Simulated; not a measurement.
# (Al,V)N: AlV$_{3}$N$_{4}$

A 16-atom cell of (Al,V)N started in the rock salt structure, site fractions Al 0.250, V 0.750, short-range order -0.11 in the first shell of the mixed sites (0 is random, a negative value favours unlike neighbours), space group Cmmm at the end, an ordered arrangement that its symmetry holds.

The mixing enthalpy is taken against the end members in the rock salt type (which need not be the stable form of AlN), relaxed in the same cell and mesh, with VN held in the symmetric form, which may not be a minimum.

The numbers are results of PBE (plane waves to 420 eV, PAW), not measurements. No spin–orbit coupling; the runs are not spin-polarised. Its k-point mesh 5×5×5, Fermi–Dirac width 0.05 eV.

| Quantity | Result |
|---|---|
| volume per atom | 8.66 Å³ |
| N–V bonds | 2.073 Å on average, from 2.053 to 2.112 (36) |
| Al–N bonds | 1.998 Å on average, from 1.994 to 2.007 (12) |
| mixing enthalpy per site of the mixed sublattice | 110 meV |
| departure of the mean lattice parameter from Vegard's line | under 0.15 %, inside the noise of the relaxations |

```xyz
16
Lattice="-0.0445 4.1118 4.1040 4.0594 0.0000 4.0594 4.1040 4.1118 -0.0445" Properties=species:S:1:pos:R:3 pbc="T T T"
Al     0.0000     0.0000     0.0000
V      2.0520     2.0559    -0.0223
Al     2.0297     0.0000     2.0297
V      4.0817     2.0559     2.0075
V     -0.0223     2.0559     2.0520
V      2.0297     4.1118     2.0297
V      2.0075     2.0559     4.0817
V      4.0594     4.1118     4.0594
N      2.0297     2.0074     2.0297
N      4.1404     4.1118     1.9488
N      4.0594     2.0074     4.0594
N      6.1701     4.1118     3.9785
N      1.9488     4.1118     4.1404
N      4.0594     6.2162     4.0594
N      3.9785     4.1118     6.1701
N      6.0892     6.2162     6.0892
```
